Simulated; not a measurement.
Reference: SnS₂ (P6_3mc), PBEsol+D3BJ with spin-orbit coupling, rigid bands (plane waves, PAW); axes and stresses refer to this cell.

```yaml
crystal:
  lattice:
    - [3.62389, 0.00000, 0.00000]
    - [-1.81195, 3.13838, 0.00000]
    - [0.00000, 0.00000, 11.17086]
  atoms:
    - { symbol: Sn, position: [0.33333, 0.66667, 0.62517] }
    - { symbol: Sn, position: [0.66667, 0.33333, 0.12517] }
    - { symbol: S, position: [0.66667, 0.33333, 0.75699] }
    - { symbol: S, position: [0.33333, 0.66667, 0.25699] }
    - { symbol: S, position: [0.00000, 0.00000, 0.99285] }
    - { symbol: S, position: [0.00000, 0.00000, 0.49285] }
```

- Seebeck coefficient, n-type 1e19 cm⁻³: -260 μV/K
- hole mass along x: 4.0 mₑ
- Seebeck coefficient, p-type 1e19 cm⁻³: 420 μV/K

### Question
Change: hydrostatic pressure -2 GPa. What happens to Seebeck coefficient, n-type 1e19 cm⁻³, hole mass along x, Seebeck coefficient, p-type 1e19 cm⁻³?

### Answer
Seebeck coefficient, n-type 1e19 cm⁻³ goes up in size to -288 μV/K; hole mass along x drops to 3.5 mₑ; Seebeck coefficient, p-type 1e19 cm⁻³ increases to 549 μV/K.

Masses are for dilute carriers at 300 K, harmonic means over directions unless an axis is named. Seebeck coefficients are for the stated density at 300 K, with one relaxation time for all states and whether or not that doping can be reached. Stresses and pressures are the targets of the relaxation.  The structure type is held under load, also where the real crystal would transform.

SnS2 (P6_3mc) is not the form stable at room temperature and pressure; it is a metastable, high-pressure, high- or low-temperature or hypothetical form. PBEsol with a dispersion correction tends to overbind, so the cell can be several per cent short, in bad cases over ten, which usually narrows a gap: SnS2 (P6_3mc).
